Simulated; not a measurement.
**What biaxial strain +1.50 %, plane normal [001], relaxed out of plane does to ZrS2**

Base system: ZrS$_{2}$ in the CdI2 type structure (space group P-3m1, No. 164; a = 3.5781 Å, c = 5.5401 Å; layered, stacked along the Cartesian z axis). Axes: x lies along a and z along c of the hexagonal cell.

Modification: tensile biaxial strain of 1.50 % in the plane normal to [001], as in epitaxy on a mismatched substrate; the out-of-plane cell vector and the atoms relax.

Method: DFT with PBEsol-D3(BJ), PAW potentials and a 420 eV plane-wave cutoff, no spin-orbit coupling. Settings: 11×11×6 k-points, 0.05 eV Fermi–Dirac smearing.

The volume per atom goes up by 0.50 Å³, from 20.48 Å³ to 20.98 Å³ and the space group stays P-3m1 (No. 164). The pressure (mean of the normal stresses, compression positive) goes from zero to -1.60 GPa and the band gap rises by 0.12 eV, from 0.29 eV to 0.41 eV. The gap character remains indirect, Γ → L and the smallest direct gap decreases by 0.084 eV to 1.13 eV. The width of the top valence band hardly moves (2.29 eV against 2.27 eV) and the hole mass changes from 0.17 mₑ along c, 2.1 mₑ across (at Γ) to 0.19 mₑ out of plane, 1.9 mₑ in plane (at Γ). The valence-band top at Γ (three highest levels, from the VBM) goes from 0.00, -0.35, -0.35 eV to 0.00, -0.46, -0.46 eV and the out-of-plane strain is -0.56 %. The ratio −ε⊥/ε∥ is 0.38.

Final structure (turned so that z lies along the plane normal):

```
CELL_PARAMETERS angstrom
      3.63175     0.00000     0.00000
      1.81588     3.14519     0.00000
      0.00000     0.00000     5.50892
ATOMIC_POSITIONS crystal
  Zr 0.00000 0.00000 0.00000
  S  0.33333 0.33333 0.26149
  S  0.66667 0.66667 0.73851
```

Cost of the whole job for the changed cell (relaxation, final SCF and bands): about 40 core-seconds (a rough figure).

Effective masses come from finite differences of ±0.01 Å⁻¹. Whether these cells are dynamically stable was not tested. The zero or small gap of ZrS2 can change with the level of theory.
